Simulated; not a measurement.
Starting structure for Cl on the 1x1 (0001) surface of hcp Ru, one in a 2x1 cell, started at the site 'top Ru'.

```
CELL_PARAMETERS angstrom
      5.44280     0.00000     0.00000
     -1.36070     2.35680     0.00000
      0.00000     0.00000    25.50000
ATOMIC_POSITIONS crystal
  Ru 0.33333 0.33333 0.37633
  Ru 0.83333 0.33333 0.37633
  Ru 0.16667 0.66667 0.45766
  Ru 0.66667 0.66667 0.45766
  Ru 0.33333 0.33333 0.54234
  Ru 0.83333 0.33333 0.54234
  Ru 0.16667 0.66667 0.62367
  Ru 0.66667 0.66667 0.62367
  Cl 0.16667 0.66667 0.72328
```

The numbers are results of PBE (plane waves to 420 eV, PAW), not measurements.

Slab: 9 atoms, 6.3 Å thick at the start under the adsorbate (thin: gaps and levels are the slab's own); k 6x12x1, smearing 0.1 eV, dipole-corrected; 4 atoms held, the rest relaxed; symmetry of the start imposed; no spin, no spin-orbit, no U, no dispersion correction. Held atoms (counted from 1): 1, 2, 3, 4.

Q: Which atoms move most when this structure relaxes, how far, and what energy is gained?

A: the energy falls by 0.45 eV. At the end it is bonded to 3 Ru. In PBE it is, or lies within 0.03 eV of, the lowest of the starts that converged. Moves over a fifth of the largest (Å, atoms counted from 1):

```json
[
 {"atom": "Cl9", "Δx": "1.19", "Δy": "0.69", "Δz": "-0.57"}
]
```

Path of the relaxation:

```json
[
 {"step": "1", "E − E_final (eV)": "0.449", "largest force component (eV/Å)": "1.190"},
 {"step": "3", "E − E_final (eV)": "0.251", "largest force component (eV/Å)": "0.190"},
 {"step": "4", "E − E_final (eV)": "0.245", "largest force component (eV/Å)": "0.060"},
 {"step": "6", "E − E_final (eV)": "0.200", "largest force component (eV/Å)": "0.222"},
 {"step": "8", "E − E_final (eV)": "0.115", "largest force component (eV/Å)": "0.326"},
 {"step": "10", "E − E_final (eV)": "0.010", "largest force component (eV/Å)": "0.108"},
 {"step": "11", "E − E_final (eV)": "0.002", "largest force component (eV/Å)": "0.078"},
 {"step": "13", "E − E_final (eV)": "0.000", "largest force component (eV/Å)": "0.009"}
]
```
